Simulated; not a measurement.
## PBE against r2SCAN: Ge, Ge → Zn

Base system: Ge in the diamond structure (space group Fd-3m, No. 227; a = 5.7617 Å).

(Cell as relaxed with PBE.)

Levels (PAW): PBE (420 eV, no spin-orbit coupling); r2SCAN (500 eV, no spin-orbit coupling).

Each level relaxes its own structure.

| base | PBE | r2SCAN |
|---|---|---|
| volume per atom | 23.91 Å³ | 22.84 Å³ |
| lattice parameter a | 5.762 Å | 5.674 Å |
| band gap | zero | 0.36 eV |

Now apply this change: Zn takes the place of Ge on all its sites; the structure is relaxed again.

```tsv
quantity	PBE	r2SCAN
volume per atom	24.73 Å³	…
band gap	zero	…
```

What does r2SCAN give?


- volume per atom, r2SCAN: 23.01 Å³
- band gap, r2SCAN: zero

PBE's volume per atom lies 1.72 Å³ above r2SCAN's (7.5 %); the two agree on the band gap. Neither level is exact; r2SCAN is the comparison here, not a measurement.

No phonon test of stability was made. As relaxed here, Zn is a hypothetical phase, not in the database extracts checked. The zero or small gap of Ge can change with the level of theory.
